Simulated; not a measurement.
The reference is AlAs in the zinc blende structure (space group F-43m, No. 216; a = 5.6747 Å).

The other end (x = 1) is GaAs in the zinc blende structure (space group F-43m, No. 216): 22.65 Å³/atom, gap 0.42 eV.

Method: plane-wave PAW DFT at the PBEsol level (unnamed code 420 eV), no spin-orbit coupling.

Before the change:

* **Valence-band top at Γ**: 0.00, 0.00, 0.00 eV
* **Band gap**: 1.34 eV

One thing is altered: a fraction x = 0.25 of the Al sites is given to Ga, ordered in a cell of 8 atoms (starting symmetry P-4m2) and fully relaxed.

Starting cell:

```
Al3GaAs4
1.0
    0.00000    -2.83537    -2.83537
    0.00000    -2.83537     2.83537
  -11.34148     0.00000     0.00000
As Al Ga
4 3 1
Direct
  0.50000   0.00000   0.62500
  0.00000   0.50000   0.37500
  0.50000   0.00000   0.12500
  0.00000   0.50000   0.87500
  0.00000   0.00000   0.00000
  0.50000   0.50000   0.75000
  0.00000   0.00000   0.50000
  0.50000   0.50000   0.25000
```

Estimate the effect on the valence-band top at Γ.

The valence-band top at Γ (three highest levels, from the VBM) changes from 0.00, 0.00, 0.00 eV to 0.00, 0.00, -0.02 eV.

What happens to the mean first-shell distances?

The mean first-shell distances is Al–As 2.456 Å (end compound 2.457 Å), Ga–As 2.455 Å (end compound 2.450 Å).

Predict the new band gap.

The band gap is nearly the same (1.34 eV against 1.33 eV).

Each cell is one ordered arrangement of few atoms, which overstates ordering effects compared with a random alloy. No phonon test of stability was made.
